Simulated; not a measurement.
The program is run on VClO (Pmmn, 6 atoms in the cell), and the run fails. The aim is a self-consistent single point with DFT, r2SCAN+U, plane waves, default PAW files made with PBE.

Cell that was meant: a = 3.3000 Å, b = 3.7800 Å, c = 7.9100 Å, α = 90.00°, β = 90.00°, γ = 90.00°.

Part of the input:

Input:
```yaml
magnetization:
  spin_polarized: true
scf:
  occupations: { method: fixed }
output:
  forces: true
  eigenvalues: true
```

The program printed (abridged):

```
Error: inconsistent input (scf.occupations.method, magnetization): a σ = 0 step fill (method: fixed, or a smearing width below the step floor) with no hard lock on the total moment puts the same N_el/2 bands in each spin channel, which gives a total moment of zero, but the starting moments sum to +4.0000 μB; make the starting moments (crystal.atoms[].spin / magnetization.per_species / magnetization.initial_magnetization) sum to zero, or set magnetization.spin_locking.lock_magnetization: hard with an even integer magnetization.initial_magnetization, or use a smearing method with a finite width, such as fermi_dirac
```

Read the log: what does the program object to, and what is the fix?

The fault is fixed occupations with a free total moment and starting moments that sum to 4 μB. Without a lock on the total moment, fixed occupations fill the same number of bands in each spin channel, which forces a total moment of zero. To keep the ferromagnetic start, use a smearing, or lock the total moment. The program stopped before any SCF iteration.

The sound input it was made from differs as follows (other fixes are possible):
```diff
-  occupations: { method: fixed }
+  occupations: { method: methfessel_paxton, width: 0.0073 Ry }
```

With that input, the run converged, with 30 iterations in all over 2 SCF loops: free energy E − TS (on the zero of these files) -9142.9259 eV; top of the valence band (on the code's own zero) 5.65 eV; gap on the k-point mesh 2.45 eV; pressure 4.01 GPa; largest force (vector length) 0.403 eV/Å (DFT, r2SCAN+U, plane waves, default PAW files made with PBE).

On the sound input: the starting cell comes from a database of published, mostly measured structures (it also holds non-ambient and calculated ones), without a prior relaxation at this level. The magnetic order is ferromagnetic (4 μB per cell), as in the typed start; antiferromagnetic orders were not tried, and the ground state may be one of them. U is 3.25 eV on V d. With U or open f shells several self-consistent states can exist. With a pressure of about 4 GPa the cell is away from its equilibrium volume at this level. The program's pressure includes its estimate of the finite-basis (Pulay) stress. The shifted mesh does not hold Γ, so a gap read on it misses any band edge there.

These are the values that this program gave, and no reference: magnets with a U can end in a higher state.
